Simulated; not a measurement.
Consider the following.

```yaml
crystal:
  lattice:
    - [2.67010, 0.00000, 0.00000]
    - [-1.33505, 2.31238, 0.00000]
    - [0.00000, 0.00000, 9.30606]
  atoms:
    - { symbol: O, position: [0.33333, 0.66667, 0.14301] }
    - { symbol: Si, position: [0.66667, 0.33333, 0.24092] }
    - { symbol: O, position: [0.00000, 0.00000, 0.33893] }
    - { symbol: O, position: [0.00000, 0.00000, 0.66107] }
    - { symbol: Si, position: [0.33333, 0.66667, 0.75908] }
    - { symbol: O, position: [0.66667, 0.33333, 0.85699] }
```

No spin polarisation.

Level of theory: PBEsol-D3(BJ), spin-orbit coupling left out. Settings: 14×14×4 k-points, 0.05 eV Fermi–Dirac smearing.

**Question.** Predict the gap character and band gap.

**Answer.** The gap character (in this cell's own zone, which can be folded) is indirect, K–Γ (67 % along) → Γ and the band gap is 6.31 eV.

No symmetry-breaking start was tried, so stability is untested.
